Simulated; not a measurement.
We consider PbS (model structure, started from the zincblende type, F-43m, No. 216, 2 atoms in the cell), described by PBE0 form with 10 % exact exchange (PAW).

Numerical settings: plane-wave cutoff 460 eV, 6×6×6 k mesh, Fermi–Dirac smearing 0.01 eV, scalar-relativistic PAW data made under PBE.

Cell (relaxed with PBEsol):

Space group F-43m (No. 216); a = b = c = 6.543 Å, α = β = γ = 90.00°

| atom | site | symmetry | x | y | z |
|---|---|---|---|---|---|
| S | 4c | -43m | 0.2500 | 0.2500 | 0.2500 |
| Pb | 4a | -43m | 0.0000 | 0.0000 | 0.0000 |
(The calculation used a cell of 2 atoms; values per cell refer to that cell.)

Task: Predict the band gap, smallest direct gap on the k points sampled and Γ–Γ gap.

Result: 
band gap: 1.17 eV
smallest direct gap on the k points sampled: 1.70 eV
Γ–Γ gap: 4.93 eV

Note: the relaxation could raise the start's symmetry but not lower it, so the cell can be a saddle point; cell and atoms aren't relaxed at this level (pressure 1.6 GPa).

Spin–orbit coupling is not included; with these elements it can move the gap by several tenths of an eV or more.

Static lattice: no zero-point or thermal effects.

A model structure was made by putting elements into a prototype or built by hand; it is no filed structure, need not be a known phase, and can be a saddle point held by its symmetry.
